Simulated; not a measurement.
BP, response to strain

The parent structure is BP in the zinc blende structure (space group F-43m, No. 216; a = 4.548 Å).

Strains are applied to the cell and any free atomic positions relax.

The values are results of PBE, no SOC, not measurements.

Notes on the quantities. hole mass: degenerate bands, along [100]; energy relative to the base: free energy F.

```tsv
change	hole mass	electron mass	energy relative to the base	smallest direct gap	band gap
base	0.26, 0.26, 0.33 mₑ (at Γ)	1.3 mₑ along k, 0.23 mₑ across (off the special points)	0 meV/atom	3.39 eV	1.25 eV
isotropic strain −3.00 %	0.25, 0.25, 0.38 mₑ (at Γ)	1.5 mₑ along k, 0.22 mₑ across (off the special points)	+52 meV/atom	3.55 eV	1.11 eV
isotropic strain −2.50 %	0.25, 0.25, 0.37 mₑ (at Γ)	1.4 mₑ along k, 0.22 mₑ across (off the special points)	+36 meV/atom	3.52 eV	1.14 eV
isotropic strain −2.00 %	0.25, 0.25, 0.36 mₑ (at Γ)	1.3 mₑ along k, 0.22 mₑ across (off the special points)	+23 meV/atom	3.49 eV	1.16 eV
isotropic strain −1.50 %	0.29, 0.29, 0.48 mₑ (at Γ)	1.4 mₑ along k, 0.23 mₑ across (off the special points)	+13 meV/atom	3.46 eV	1.18 eV
isotropic strain −1.00 %	0.25, 0.25, 0.35 mₑ (at Γ)	1.3 mₑ along k, 0.23 mₑ across (off the special points)	+5.5 meV/atom	3.44 eV	1.21 eV
isotropic strain −0.50 %	0.26, 0.26, 0.34 mₑ (at Γ)	1.3 mₑ along k, 0.23 mₑ across (off the special points)	+1.4 meV/atom	3.42 eV	1.23 eV
isotropic strain +0.50 %	0.26, 0.26, 0.33 mₑ (at Γ)	1.3 mₑ along k, 0.23 mₑ across (off the special points)	+1.3 meV/atom	3.37 eV	1.27 eV
isotropic strain +1.00 %	0.25, 0.25, 0.27 mₑ (at Γ)	1.3 mₑ along k, 0.23 mₑ across (off the special points)	+5.2 meV/atom	3.35 eV	1.29 eV
isotropic strain +2.50 %	0.27, 0.27, 0.30 mₑ (at Γ)	1.2 mₑ along k, 0.23 mₑ across (off the special points)	+31 meV/atom	3.30 eV	1.35 eV
```

Effective masses come from finite differences of ±0.01 Å⁻¹ and carry numerical noise: the largest hole mass jumps to 0.48 mₑ at −1.50 %, between 0.36 and 0.35 mₑ at the neighbouring strains. The differences in hole mass between rows are therefore no measure of the effect of strain, and the small ones in electron mass may be noise too. Along k means along the line from Γ to the band edge. Stability against distortions was not tested.
